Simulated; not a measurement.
## How far PBE and r2SCAN part for GaCuSe2, pressure 18 GPa

The reference is GaCuSe2 in the chalcopyrite structure (space group I-42d, No. 122; a = 5.672 Å, c = 11.263 Å).

(Cell as relaxed with PBE.)

Levels (PAW): PBE (420 eV, scalar-relativistic without spin-orbit coupling); r2SCAN (500 eV, no SOC).

Each level relaxes its own structure.

| base | PBE | r2SCAN |
|---|---|---|
| volume per atom | 22.64 Å³ | 21.82 Å³ |
| lattice parameter a | 5.672 Å | 5.608 Å |
| band gap | zero | 0.57 eV |

Perturbation: a hydrostatic pressure of 18 GPa.

```json
[
 {"quantity": "lattice parameter a", "PBE": "5.329 Å", "r2SCAN": "5.297 Å"},
 {"quantity": "c/a ratio", "PBE": "1.981", "r2SCAN": "1.979"},
 {"quantity": "band gap", "PBE": "0.85 eV", "r2SCAN": "1.45 eV"}
]
```

PBE's lattice parameter a lies 0.032 Å above r2SCAN's (0.6 %); PBE's c/a ratio lies 0.0026 above r2SCAN's; PBE's band gap lies 0.60 eV below r2SCAN's. Neither level is exact; r2SCAN is the comparison here, not a measurement.

Load acts through the strain it causes; cell and atoms are relaxed under it. Stability against distortions was not tested. Competing high-pressure phases were not computed. The final runs are not spin-polarised. The zero or small gap of GaCuSe2 can change with the level of theory.
